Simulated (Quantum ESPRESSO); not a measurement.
A self-consistent single point of a (110) slab of SiS2 (cut from a parent of space group no. 72; 6 atoms in the cell) with Quantum ESPRESSO.

Computed with PBE, GBRV 1.5 ultrasoft (PBE) pseudopotentials (plane waves; Quantum ESPRESSO 7.5).

The change in words: vacuum of 6 angstrom (first run: 14 Å); tstress: true → default; tefield: default → true; dipfield: default → true; edir: default → 3; emaxpos: default → 0.97; eopreg: default → 0.05; and 1 further keys. Reference geometry:
```xyz
6
Lattice="6.2987 0.0000 0.0000 -10.1778 4.9625 0.0000 0.0000 0.0000 17.1269" Properties=species:S:1:pos:R:3 pbc="T T T"
S     -4.0335     1.9667    10.1269
S     -3.3330     1.6251     7.0000
S     -7.3753     3.5960     8.9890
S    -10.1690     4.9582     8.1380
Si    -3.0783     3.0365     8.5635
Si     2.0105     0.5553     8.5635
```

Reference input (self-consistent single point, DFT, PBE, plane waves, GBRV 1.5 ultrasoft (PBE) pseudopotentials): ecutwfc = 40 Ry; ecutrho = 200 Ry; occupations = smearing; smearing = fd; degauss = 0.000734986 Ry; mixing_mode = local-TF; potentials = {S: s_pbe_v1.4.uspp.F.UPF, Si: si_pbe_v1.uspp.F.UPF}; K_POINTS = automatic 4 4 1 0 0 0; conv_thr = 1e-11 Ry; mixing_beta = 0.3. This run's input differs from it in these lines:

```diff
@@ -5,3 +5,4 @@
     tprnfor = .true.,
-    tstress = .true.,
+    tefield = .true.,
+    dipfield = .true.,
 /
@@ -16,2 +17,6 @@
     degauss = 0.000734986,
+    edir = 3,
+    emaxpos = 0.970,
+    eopreg = 0.05,
+    eamp = 0.0,
 /
@@ -26,8 +31,8 @@
 ATOMIC_POSITIONS {crystal}
-S     0.0000000000    0.3963090000    0.5912860000
-S     0.0000000000    0.3274750000    0.4087140000
-S     0.0000000000    0.7246430000    0.5248470000
-S     0.0000000000    0.9991420000    0.4751590000
-Si    0.5000000000    0.6118920000    0.5000030000
-Si    0.5000000000    0.1118920000    0.5000030000
+S     0.0000000000    0.3963090000    0.6713010000
+S     0.0000000000    0.3274750000    0.3286990000
+S     0.0000000000    0.7246430000    0.5466260000
+S     0.0000000000    0.9991420000    0.4533850000
+Si    0.5000000000    0.6118920000    0.5000060000
+Si    0.5000000000    0.1118920000    0.5000060000
 K_POINTS {automatic}
@@ -37,3 +42,3 @@
  -10.1777788164     4.9625053765     0.0000000000
-   0.0000000000     0.0000000000    17.1269060000
+   0.0000000000     0.0000000000     9.1268930000
```

Output (repeated stretches shortened):

```
     Self-consistent Calculation

     iteration #  1     ecut=    40.00 Ry     beta= 0.30

     Threshold (ethr) on eigenvalues was too large:
     Diagonalizing with lowered threshold

     Adding external electric field

     Computed dipole along edir(3) :
        Dipole                0.0068 Ry au,          0.0172 Debye
        Dipole field          0.0000 Ry au,

        Potential amp.       -0.0014 Ry
        Total length         16.3850 bohr

     total energy              =    -115.91613860 Ry
     estimated scf accuracy    <       0.23079371 Ry

     iteration #  2     ecut=    40.00 Ry     beta= 0.30

   [... lines left out ...]
        Dipole field          0.0000 Ry au,

        Potential amp.       -0.0003 Ry
        Total length         16.3850 bohr

     total energy              =    -115.87768529 Ry
     estimated scf accuracy    <          5.1E-11 Ry

     iteration # 20     ecut=    40.00 Ry     beta= 0.30

     negative rho (up, down):  2.842E-05 0.000E+00

     Adding external electric field

     Computed dipole along edir(3) :
        Dipole                0.0013 Ry au,          0.0033 Debye
        Dipole field          0.0000 Ry au,

        Potential amp.       -0.0003 Ry
        Total length         16.3850 bohr
     End of self-consistent calculation

     the Fermi energy is    -1.3088 ev

!    total energy              =    -115.87768529 Ry
     estimated scf accuracy    <          5.1E-12 Ry
     smearing contrib. (-TS)   =      -0.00000000 Ry
     internal energy E=F+TS    =    -115.87768529 Ry

     electric field correction =       0.00000001 Ry

     convergence has been achieved in  20 iterations

     negative rho (up, down):  2.842E-05 0.000E+00

     Forces acting on atoms (cartesian axes, Ry/au):

     atom    1 type  1   force =    -0.00503467    0.00245699    0.02319668
     atom    2 type  1   force =     0.00504783   -0.00245731   -0.02310464
     atom    3 type  1   force =     0.02046912   -0.00998238    0.00584023
     atom    4 type  1   force =    -0.02046437    0.00997786   -0.00582028
     atom    5 type  2   force =    -0.00114475   -0.00232327   -0.00005590
     atom    6 type  2   force =     0.00112684    0.00232811   -0.00005609

     Total force =     0.047468     Total SCF correction =     0.000004

   JOB DONE.
```

The run converged in 20 iterations. Against the reference run the free energy goes up by 2.4 meV/atom, the largest force moves little (0.621 to 0.614 eV/Å) and the gap on the mesh goes from 3.384 to 3.374 eV.

The starting cell comes from a database of computed structures (which also holds hypothetical and non-ambient phases and stackings), without a prior relaxation at this level. The slab is cut from that crystal, and its faces are unrelaxed. Its lattice was rescaled by up to half a per cent. Spin polarisation is off, though cut faces can carry moments; a gap of a slab can lie between surface states.

Cost on one core of a shared machine: roughly 3 min.
